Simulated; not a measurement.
Starting structure for H on the 1x1 (0001) surface of hcp Ti, one in a 2x1 cell, started at the site 'bridge Ti-Ti (span 2.9 Å)'.

```xyz
9
Lattice="5.8773 0.0000 0.0000 -1.4693 2.5449 0.0000 0.0000 0.0000 26.0000" Properties=species:S:1:pos:R:3 pbc="T T T"
Ti     1.4693     0.8483     9.6168
Ti     4.4080     0.8483     9.6168
Ti     0.0000     1.6966    11.7793
Ti     2.9386     1.6966    11.7793
Ti     1.4693     0.8483    14.2207
Ti     4.4080     0.8483    14.2207
Ti     0.0000     1.6966    16.3832
Ti     2.9386     1.6966    16.3832
H      0.7347     0.4242    17.6832
```

Level of theory: PBE (plane waves to 420 eV, PAW).

Model: 9-atom slab, 6.8 Å thick at the start under the adsorbate (thin: gaps and levels are the slab's own), 6x12x1 mesh, Fermi-Dirac 0.1 eV, dipole correction, 4 atoms held, the rest relaxed; symmetry of the start imposed; no spin, no spin-orbit, no U, no dispersion correction. Held atoms (counted from 1): 1, 2, 3, 4.

### Question
Which atoms move most when this structure relaxes, how far, and what energy is gained?

### Answer
the energy falls by 0.31 eV. At the end it is bonded to 3 Ti. In PBE it is, or lies within 0.03 eV of, the lowest of the starts that converged. Moves over a fifth of the largest (Å, atoms counted from 1):

```tsv
atom	Δx	Δy	Δz
H9	0.72	0.42	-0.19
```

Path of the relaxation:

| step | E − E_final (eV) | largest force component (eV/Å) |
|---|---|---|
| 1 | 0.311 | 0.528 |
| 2 | 0.272 | 0.434 |
| 3 | 0.257 | 0.069 |
| 4 | 0.216 | 0.262 |
| 6 | 0.029 | 0.146 |
| 7 | 0.003 | 0.078 |
| 8 | 0.000 | 0.040 |
| 9 | 0.000 | 0.012 |
